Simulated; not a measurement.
Given:

```
AgCl
1.0
    0.00000     2.72372     2.72372
    2.72372     0.00000     2.72372
    2.72372     2.72372     0.00000
Ag Cl
1 1
Cartesian
  0.00000   0.00000   0.00000
  2.72372   2.72372   2.72372
```

Method: PBEsol, rigid bands (plane waves, PAW, scalar-relativistic). Geometry: cell and atoms relaxed with PBEsol.

Q: What conductivity effective mass do dilute electrons have at 300 K?

A: 0.26 mₑ.

Q: And the band gap?

A: 0.73 eV at this level; semilocal functionals usually fall short of the measured gap.

Rigid bands, one relaxation time for all states, no polarons. Spin-orbit coupling is left out; where it splits the top of the valence band it changes the hole mass and lowers the gap.
